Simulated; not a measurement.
We consider L1₀ (CuAu-type) CuAu, described by LDA (PAW).

Settings: plane-wave cutoff 520 eV, 24×24×18 k mesh (along the axes of the cell as run), Fermi–Dirac smearing of a width set by the program, no spin polarisation, scalar-relativistic PAW data made under PBE.

Computed at the level's own relaxed cell.

Hill averages of the elastic tensor: K = 190.6 GPa, G = 40.0 GPa. Volume 13.779 Å³/atom, mean atomic mass 130.256 u.

Task: Work out the density, the sound velocities of a polycrystal and the elastic Debye temperature at this level.

Result: ρ = 1.66054 × 130.256/13.779 = 15.697 g/cm³. v_l = √[(K + 4G/3)/ρ] = 3.942 km/s and v_t = √(G/ρ) = 1.596 km/s. The mean follows from 3/v_m³ = 1/v_l³ + 2/v_t³: v_m = 1.807 km/s. Θ_D = (ħ/k_B) v_m (6π²/V)^(1/3) = 76.38 K Å s/km × 1.807 × 1.6258 Å⁻¹ = 224 K, counting all atoms of the cell.
